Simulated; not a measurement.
## Na: response to strain

The parent structure is Na in the bcc (W type) structure (space group Im-3m, No. 229; a = 4.173 Å; relaxed with 0.1 eV smearing). Axes: x, y, z lie along the cube axes.

Strains are applied to the cell and any free atomic positions relax.

Computed with PBEsol, PAW, 420 eV (no spin-orbit coupling).

Notes on the quantities. energy relative to the base: free energy F.

| change | energy relative to the base | volume per atom |
|---|---|---|
| base | 0 meV/atom | 36.35 Å³ |
| tensor shear ε_xy = +1.43 % | (withheld) | 36.34 Å³ |
| tensor shear ε_xy = +0.86 % | +0.2 meV/atom | 36.34 Å³ |
| tensor shear ε_xy = +0.57 % | +0.1 meV/atom | 36.35 Å³ |
| tensor shear ε_xy = +1.71 % | (withheld) | 36.34 Å³ |
| tensor shear ε_xy = +0.29 % | 0.0 meV/atom | 36.35 Å³ |
| tensor shear ε_xy = +2.00 % | +1.2 meV/atom | 36.33 Å³ |
| tensor shear ε_xy = +1.14 % | +0.4 meV/atom | 36.34 Å³ |

### Question
What belongs in the blanks?

### Answer

- tensor shear ε_xy = +1.43 %, energy relative to the base: +0.6 meV/atom
- tensor shear ε_xy = +1.71 %, energy relative to the base: +0.9 meV/atom

No phonon test of stability was made.
